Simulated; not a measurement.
## 4 layers of TaS2, started at antiparallel, no shift (TaS2 trigonal-prismatic (1H); facing atoms over hollows or bridges)

All values below come from PBE+D3(BJ) (plane waves to 420 eV, PAW). No spin–orbit coupling; the runs are not spin-polarised. Its k-point mesh 15×15×1, Fermi–Dirac width 0.05 eV. A dipole correction is on.

- gap between facing atomic planes: 2.90, 2.89, 2.90 Å
- step of the vacuum level across the stack (top less bottom): 0.00 eV
- work functions of the lower and upper faces: 5.96 and 5.96 eV

```yaml
crystal:
  lattice:
    - [3.31285, 0.00000, 0.00000]
    - [-1.65642, 2.86901, 0.00000]
    - [0.00000, 0.00000, 39.86000]
  atoms:
    - { symbol: S, position: [0.66667, 0.33333, 0.23416] }
    - { symbol: Ta, position: [0.33333, 0.66667, 0.27358] }
    - { symbol: S, position: [0.66667, 0.33333, 0.31269] }
    - { symbol: S, position: [0.33333, 0.66667, 0.38534] }
    - { symbol: Ta, position: [0.66667, 0.33333, 0.42456] }
    - { symbol: S, position: [0.33333, 0.66667, 0.46375] }
    - { symbol: S, position: [0.66667, 0.33333, 0.53625] }
    - { symbol: Ta, position: [0.33333, 0.66667, 0.57544] }
    - { symbol: S, position: [0.66667, 0.33333, 0.61466] }
    - { symbol: S, position: [0.33333, 0.66667, 0.68731] }
    - { symbol: Ta, position: [0.66667, 0.33333, 0.72642] }
    - { symbol: S, position: [0.33333, 0.66667, 0.76584] }
```
